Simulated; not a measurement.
Start from SrCl₂ in the fluorite structure (space group Fm-3m, No. 225).

```
CELL_PARAMETERS angstrom
      0.00000     3.52050     3.52050
      3.52050     0.00000     3.52050
      3.52050     3.52050     0.00000
ATOMIC_POSITIONS crystal
  Sr 0.00000 0.00000 0.00000
  Cl 0.25000 0.25000 0.25000
  Cl 0.75000 0.75000 0.75000
```

Cartesian axes are those of the cell as printed.

All numbers come from PBE (plane waves to 420 eV, PAW, without spin-orbit coupling).

For the base:

| Property | Value |
|---|---|
| Band gap | 5.24 eV |
| Smallest direct gap | 5.52 eV |

The change: biaxial strain +1.50 %, plane normal [001], relaxed out of plane (Cartesian); in-plane vectors clamped, the third vector and the atoms free.

How does this affect the ratio −ε⊥/ε∥, band gap and smallest direct gap?

The ratio −ε⊥/ε∥ is 0.48; the band gap falls by 0.19 eV to 5.05 eV; the smallest direct gap drops by 0.174 eV (5.52 eV → 5.34 eV).

Stability against distortions was not tested.

The program is a code for electronic structure.
